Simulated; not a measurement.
rock salt CaSe, (001) cell, strained to SnSe (held in plane at the lattice of SnSe): strain +1.81 and +1.81 % in plane, -0.62 % along the normal after relaxing.

```xyz
4
Lattice="4.2886 0.0000 0.0000 0.0000 4.2886 0.0000 0.0000 0.0000 5.9202" Properties=species:S:1:pos:R:3 pbc="T T T"
Ca     0.0000     0.0000     0.0000
Se     2.1443     2.1443     0.0000
Ca     2.1443     2.1443     2.9601
Se     0.0000     0.0000     2.9601
```

Values marked by level come from PBE (plane waves to 420 eV, PAW); PBE with spin-orbit coupling (plane waves to 420 eV, PAW); HSE06 (plane waves to 420 eV, PAW); HSE06 with spin-orbit coupling (plane waves to 420 eV, PAW). Geometries and values that name no level are of the first. Values not marked SOC have no spin–orbit coupling; PBE gaps are too small against experiment. Its k-point mesh 7×7×5, Fermi–Dirac width 0.01 eV. HSE06 ran on meshes of its own (5×5×4, 4×4×3); its edges and gaps are taken over the mesh and over extra points off it, mostly where PBE has its edges.

All levels ran on one geometry.

```
level       mesh  gap (eV)  valence edge over the mean potential (eV)  conduction edge (eV)
---------  -----  --------  -----------------------------------------  --------------------
PBE        7×7×5      2.14                                       1.93                  4.07
HSE06      5×5×4      3.08                                       1.37                  4.45
PBE+SOC    7×7×5      2.00                                       2.06                  4.07
HSE06+SOC  4×4×3      2.94                                       1.51                  4.46
```
